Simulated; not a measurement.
## Pressure series in Ga2O3

Start from Ga2O3 (space group C2/m, No. 12; a = 12.456 Å, b = 3.083 Å, c = 5.877 Å, α = 90.00°, β = 103.70°, γ = 90.00°).

Cell and atoms are relaxed at each pressure.

Calculations: plane-wave PAW DFT at the PBE level (unnamed code 420 eV), no spin-orbit coupling, earlier PAW set.

```tsv
case	density	band gap	shortest interatomic distance
base	5.68 g/cm³	2.01 eV	1.858 Å
pressure 0.9 GPa	5.71 g/cm³	2.06 eV	1.856 Å
pressure 2.1 GPa	5.75 g/cm³	2.11 eV	1.852 Å
pressure 4.5 GPa	(withheld)	2.22 eV	1.846 Å
pressure 9 GPa	5.98 g/cm³	(withheld)	1.835 Å
pressure 15 GPa	(withheld)	2.65 eV	(withheld)
pressure 22.5 GPa	6.60 g/cm³	2.86 eV	1.831 Å
```

The 22.5 GPa cell has changed structure within the same space group: a has shrunk to 10.84 Å while c has grown to 6.08 Å. It doesn't continue the trend of the cells up to 15 GPa.

Q: Estimate the withheld entries from the trend of the cells up to 15 GPa.

A: 
- pressure 4.5 GPa, density: 5.84 g/cm³
- pressure 9 GPa, band gap: 2.41 eV
- pressure 15 GPa, density: 6.17 g/cm³
- pressure 15 GPa, shortest interatomic distance: 1.824 Å

Load acts through the strain it causes; cell and atoms are relaxed under it. Whether these cells are dynamically stable was not tested. Competing high-pressure phases were not computed.
